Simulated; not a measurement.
How far PBE and r2SCAN part for HfN, biaxial strain −3.57 %, plane normal [001], relaxed out of plane

Base system: HfN in the rock salt structure (space group Fm-3m, No. 225; a = 4.5483 Å; relaxed with 0.1 eV smearing). Axes: x, y, z lie along the cube axes.

(Cell as relaxed with PBE.)

Levels (PAW, earlier PAW set): PBE (420 eV, without spin-orbit coupling); r2SCAN (500 eV, without spin-orbit coupling).

Each level relaxes its own structure.

```csv
base,PBE,r2SCAN
volume per atom,11.76 Å³,11.59 Å³
lattice parameter a,4.548 Å,4.526 Å
band gap,zero,zero
```

It is then changed as follows: compressive biaxial strain of 3.57 % in the plane normal to [001], as in epitaxy on a mismatched substrate; the out-of-plane cell vector and the atoms relax.

```csv
quantity,PBE,r2SCAN
volume per atom,11.09 Å³,___
energy relative to the base (free energy F),+69 meV/atom,___
"pressure (mean of the normal stresses, compression positive)",19.2 GPa,___
```

What does r2SCAN give?


- volume per atom, r2SCAN: 10.93 Å³
- energy relative to the base (free energy F), r2SCAN: +72 meV/atom
- pressure (mean of the normal stresses, compression positive), r2SCAN: 20.4 GPa

PBE's volume per atom lies 0.16 Å³ above r2SCAN's (1.5 %); PBE's energy relative to the base lies 3.4 meV/atom below r2SCAN's; PBE's pressure lies 1.2 GPa below r2SCAN's. Neither level is exact; r2SCAN is the comparison here, not a measurement.

Stability against distortions was not tested. The final runs are not spin-polarised. An odd electron count without spin: HfN.
